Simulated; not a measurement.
Start of a relaxation of (AlAs)7/(BeTe)7 zinc blende (110) superlattice on BeTe:

```xyz
28
Lattice="4.0051 0.0000 0.0000 0.0000 5.6632 0.0000 0.0000 0.0000 28.3307" Properties=species:S:1:pos:R:3 pbc="T T T"
Al     0.0000     0.0000     0.0000
As     2.0026     1.4158     0.0000
Al     2.0026     2.8316     2.0447
As     0.0000     4.2474     2.0447
Al     0.0000     0.0000     4.0893
As     2.0026     1.4158     4.0893
Al     2.0026     2.8316     6.1340
As     0.0000     4.2474     6.1340
Al     0.0000     0.0000     8.1787
As     2.0026     1.4158     8.1787
Al     2.0026     2.8316    10.2234
As     0.0000     4.2474    10.2234
Al     0.0000     0.0000    12.2681
As     2.0026     1.4158    12.2681
Be     2.0026     2.8316    14.2917
Te     0.0000     4.2474    14.2917
Be     0.0000     0.0000    16.2942
Te     2.0026     1.4158    16.2942
Be     2.0026     2.8316    18.2968
Te     0.0000     4.2474    18.2968
Be     0.0000     0.0000    20.2994
Te     2.0026     1.4158    20.2994
Be     2.0026     2.8316    22.3019
Te     0.0000     4.2474    22.3019
Be     0.0000     0.0000    24.3045
Te     2.0026     1.4158    24.3045
Be     2.0026     2.8316    26.3071
Te     0.0000     4.2474    26.3071
```

Level of theory: PBE (plane waves to 420 eV, PAW). Spin–orbit coupling is left out. Its k-point mesh 6×4×1, Fermi–Dirac width 0.01 eV.

Held fixed: cell quantities a, b, angles; free forces relaxed under 0.02 eV/Å.

Problem. What does it relax into, and how much energy is released?

Solution. The energy falls by 0.653 eV, and the end has space group Pmm2, which the start had and the run cannot lower.

```xyz
28
Lattice="4.0051 0.0000 0.0000 0.0000 5.6632 0.0000 0.0000 0.0000 28.2922" Properties=species:S:1:pos:R:3 pbc="T T T"
Al     0.0000     0.1130     0.1001
As     2.0026     1.5203    -0.0625
Al     2.0026     2.8650     2.0175
As     0.0000     4.3001     2.0663
Al     0.0000     0.0456     4.0958
As     2.0026     1.4784     4.0767
Al     2.0026     2.8729     6.1257
As     0.0000     4.3035     6.1257
Al     0.0000     0.0456     8.1556
As     2.0026     1.4784     8.1747
Al     2.0026     2.8650    10.2339
As     0.0000     4.3001    10.1851
Al     0.0000     0.1130    12.1513
As     2.0026     1.5203    12.3139
Be     2.0026     2.7385    14.1990
Te     0.0000     4.1638    14.3096
Be     0.0000    -0.0503    16.2847
Te     2.0026     1.3594    16.2531
Be     2.0026     2.7717    18.2627
Te     0.0000     4.1879    18.2744
Be     0.0000    -0.0574    20.2718
Te     2.0026     1.3578    20.2718
Be     2.0026     2.7717    22.2809
Te     0.0000     4.1879    22.2692
Be     0.0000    -0.0503    24.2589
Te     2.0026     1.3594    24.2906
Be     2.0026     2.7385    26.3446
Te     0.0000     4.1638    26.2340
```
